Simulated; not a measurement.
**AlN (Fm-3m, No. 225, 2 atoms in the cell; start mp-1330; another space group than a measured phase of this formula)**

The numbers are results of PBEsol (PAW), not measurements.

Numerical settings: plane-wave cutoff 520 eV, 14×14×14 k mesh, Fermi–Dirac smearing 0.01 eV, scalar-relativistic PAW data made under PBE.

Cell (relaxed with PBEsol):

```cif
data_Al4N4
_chemical_formula_sum 'Al4 N4'
_space_group_name_H-M_alt 'Fm-3m'
_space_group_IT_number 225
_space_group_name_Hall '-F 4 2 3'
_cell_length_a 4.04530
_cell_length_b 4.04530
_cell_length_c 4.04530
_cell_angle_alpha 90.000
_cell_angle_beta 90.000
_cell_angle_gamma 90.000
loop_
_atom_site_label
_atom_site_type_symbol
_atom_site_symmetry_multiplicity
_atom_site_Wyckoff_symbol
_atom_site_fract_x
_atom_site_fract_y
_atom_site_fract_z
_atom_site_occupancy
Al1 Al 4 b 0.50000 0.50000 0.50000 1
N1 N 4 a 0.00000 0.00000 0.00000 1
```
(The calculation used a cell of 2 atoms; values per cell refer to that cell.)

```json
{
 "band_gap": "4.55 eV (indirect)",
 "smallest_direct_gap_on_the_k_points_sampled": "5.63 eV"
}
```

Computed values are for the static lattice.

A start named mp-… is a Materials Project structure, which need not be a measured phase.
